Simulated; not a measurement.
```
CELL_PARAMETERS angstrom
      3.15936     0.00000     0.00000
     -1.57968     2.73608     0.00000
      0.00000     0.00000    31.72000
ATOMIC_POSITIONS crystal
  S  0.66667 0.33333 0.28561
  W  0.33333 0.66667 0.33531
  S  0.66667 0.33333 0.38567
  Mg 0.33333 0.66667 0.47150
  Mg 0.66667 0.33333 0.55286
  Mg 0.33333 0.66667 0.63368
  Mg 0.66667 0.33333 0.71589
```

Calculation: PBE+D3(BJ) (plane waves to 420 eV, PAW). Spin–orbit coupling is left out; with elements this heavy it can move edges by tenths of an eV. Its k-point mesh 15×15×1, Fermi–Dirac width 0.05 eV. A dipole correction is on.

Question: Name the layers and their stacking, and give its binding and band alignment.

Answer: Mg-slab (1×1) on WS2 (1×1), started at parallel, no shift (WS2 trigonal-prismatic (1H); facing atoms over hollows or bridges; layers strained to one cell); the local minimum reached from a spacing of 2.9 Å, and another start can end elsewhere.
- step of the vacuum level across the stack (top less bottom): -0.49 eV
- in-plane strain of Mg-slab against the same thin slab relaxed alone: +2.3 %
- interaction energy of the frozen layers: -32.4 meV/Å²
- interaction energy without the D3 term at this geometry: +2.7 meV/Å²
- work functions of the lower and upper faces: 4.32 and 3.83 eV
- electron and hole barriers of WS2, by shifting the isolated sheet's edges rigidly with the potential inside it: 0.54 and 1.41 eV
- work function of the free Mg-slab face: 3.78 eV
- electron barrier by the Schottky–Mott rule, from the layers frozen as in the stack: 0.06 eV
